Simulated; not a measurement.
What ↑↓ start, q = (0, 0, 1/2), 4 atoms does to NiO

Take NiO in the rock salt structure (space group Fm-3m, No. 225; a = 4.2159 Å; ferromagnetic) as the base.

It is then changed as follows: the moments start antiparallel in the pattern ↑↓ in a 4-atom cell (cell doubled with q = (0, 0, 1/2) in the reciprocal basis of the base), and the cell is relaxed again.

Level of theory: PBE (PAW, no spin-orbit coupling). Settings: 17×17×17 k-points, 0.05 eV Fermi–Dirac smearing, for the changed cell.

The volume per atom shrinks by 0.16 Å³, from 9.37 Å³ to 9.21 Å³ and the space group (of the atoms, moments ignored) changes from Fm-3m (No. 225) to R-3m (No. 166). The energy falls by 0.13 eV/atom (to 0.01 eV only: unlike meshes or grids) and the band gap changes from zero to 0.95 eV. The gap character (in this cell's own zone, which can be folded) comes out as indirect, k = (0.176, 0.353, 0.353) in the run's primitive reciprocal basis → k = (0.235, 0.235, 0.471) in the run's primitive reciprocal basis and the magnetic state changes from ferromagnetic to antiferromagnetic (moments cancel). The largest site moment decreases by 0.08 μB (1.45 μB → 1.37 μB).

The magnetic state is the one reached from the starting moments; the real material's order can differ, and small cells can't hold many antiferromagnetic ones. Whether these cells are dynamically stable was not tested. No Hubbard U is applied, and correlation can decide whether such a compound is a metal. Where the two band edges lie in opposite spin channels, the gap is a spin-flip gap. In its common phase, real NiO is an antiferromagnetic insulator at low temperature. Labels are those of the standard path for the cell's own space group.
